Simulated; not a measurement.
**Br on the 1x1 (110) surface of bcc Mo, one in a 2x2 cell, started at the site 'top Mo'**

Level of theory: PBE (plane waves to 420 eV, PAW).

Model: 17-atom slab, 6.5 Å thick at the start under the adsorbate (thin: gaps and levels are the slab's own), 6x6x1 mesh, Fermi-Dirac 0.1 eV, dipole correction, 8 atoms held, the rest relaxed; start symmetry kept, larger cells not searched; no spin, no spin-orbit, no U, no dispersion correction. At the end it is bonded to Mo. In PBE this state lies 0.64 eV over the lowest of the starts that converged ('hollow Mo-Mo-Mo').

| Item | Result |
|---|---|
| adsorption energy against ½ Br2(g) | -1.99 eV |
| work function of the top face | 5.05 eV |
| change of the work function | 0.46 eV |
| change of the step from the bottom to the top vacuum level, against the clean slab | 0.51 eV |
| energy released by relaxation | 0.34 eV |
| height of the binding atom over the mean of the host atoms within 0.3 Å of the top one | 2.591 Å |
| nearest host atoms of the binding atom | Mo at 2.49 Å, Mo at 3.78 Å, Mo at 3.78 Å |
| largest move of a host atom | 0.11 Å |
| cost | very roughly 7 core-minutes |

A negative adsorption energy means that the adsorbate is more stable on the surface than in its reference.
